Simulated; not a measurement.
**ZnS: energy against volume**

ZnS (zinc blende, F-43m, 19.564 Å³/atom at rest, cube axes along x, y and z) under an equal strain ε along all three axes. r2SCAN in a plane-wave DFT program (PAW, default set), 500 eV, 11×11×11 Γ-centred mesh, Fermi-Dirac smearing 0.05 eV; ions are relaxed within the symmetry of each cell.

Here V stands for volume and E for E less E0.

```
volume (Å³/atom)  E less E0 (meV/atom)  pressure (GPa)
----------------  --------------------  --------------
17.856                               ?               ?
18.414                           18.49            5.44
18.697                           10.22            3.93
18.983                            4.47            2.53
19.272                            1.10            1.22
19.564                            0.00            0.00
19.859                            1.06           -1.14
20.157                            4.18           -2.20
20.458                            9.25           -3.19
20.762                           16.18           -4.11
```

The 9 complete rows are fitted with the third-order Birch-Murnaghan form, a cubic in V^(-2/3), E against V. With u = V^(-2/3) - 0.138, the rows have u = 0.005406, 0.003955, 0.002526, 0.001118, -0.000270, -0.001637, -0.002985, -0.004312, -0.005621. Least squares gives E = 0.041 + 307.7·u + 570011·u² + 795696·u³. Residuals (row less fit): 0.001, -0.003, 0.002, 0.001, 0.001, -0.001, 0.000, 0.001, 0.000; standard error 0.002 (degrees of freedom: 5). Its minimum lies at u = -0.000270, so V0 = (0.137730)^(-3/2) = 19.56. There d²E/du² = 1139000 and d³E/du³ = 4774000, so B0 = (4/9) × 19.56^(-7/3) × 1139000 × 0.160218 = 78.6 GPa (the last factor turns the table's units into GPa).

Predict the withheld E at V = 17.856 from the fit, and compare with the calculation.

u = 0.008378, so E = 0.041 + 307.7 × 0.008378 + 570011 × 0.008378² + 795696 × 0.008378³ = 43.096 meV/atom. The calculation gives 43.06 meV/atom, 0.036 meV/atom below the prediction (0.1 % of the range of E in the table). The row lies outside the fitted rows, so this is an extrapolation. The fitted rows scatter only by rounding.

Other structures, which can take over under pressure, weren't tried. Rows are the converged runs of the series near zero and its far end; series whose fitted rows scatter by over a few per cent of the range, as at a crossing or softening among them, aren't shown in this form.
